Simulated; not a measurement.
```
CELL_PARAMETERS angstrom
      3.77675     0.00000     0.00000
     -1.88837     3.27076     0.00000
      0.00000     0.00000    27.27807
ATOMIC_POSITIONS crystal
  La 0.00000 0.00000 0.00084
  La 0.66667 0.33333 0.11111
  La 0.33333 0.66667 0.22139
  La 0.66667 0.33333 0.33417
  La 0.33333 0.66667 0.44444
  La 0.00000 0.00000 0.55472
  La 0.33333 0.66667 0.66750
  La 0.00000 0.00000 0.77778
  La 0.66667 0.33333 0.88805
```

Level of theory: PBE (plane waves to 420 eV, PAW). No spin–orbit coupling. Its k-point mesh 27×27×5, Fermi–Dirac width 0.1 eV.

Problem. Which polytype is this, and how does it compare with the cubic form?

Solution. La 9R (hch), stacking ACBCBABAC, hexagonality 67 %, space group R-3m (a stacking that need not occur in nature); +3 meV/atom against 3C, layer spacing over a = 0.8025 (ideal 0.8165).
